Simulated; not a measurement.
**A15 Cr3Si**

Level of theory: BLYP (PAW).

Settings: plane-wave cutoff 520 eV, 12×12×12 k mesh, Fermi–Dirac smearing 0.05 eV, no spin polarisation, scalar-relativistic PAW data made under PBE.

Cell (relaxed at this level):

```
Cr3Si
1.0
    4.56478     0.00000     0.00000
    0.00000     4.56478     0.00000
    0.00000     0.00000     4.56478
Cr Si
6 2
Direct
  0.25000   0.00000   0.50000
  0.50000   0.25000   0.00000
  0.50000   0.75000   0.00000
  0.75000   0.00000   0.50000
  0.00000   0.50000   0.75000
  0.00000   0.50000   0.25000
  0.50000   0.50000   0.50000
  0.00000   0.00000   0.00000
```

```json
{
 "bulk_modulus": "220 GPa",
 "band_gap": "zero (no gap)",
 "pressure derivative B′ of the bulk modulus": "4.4"
}
```

Computed values are for the static lattice.

The result took about 2.9 core-minutes (a rough figure).
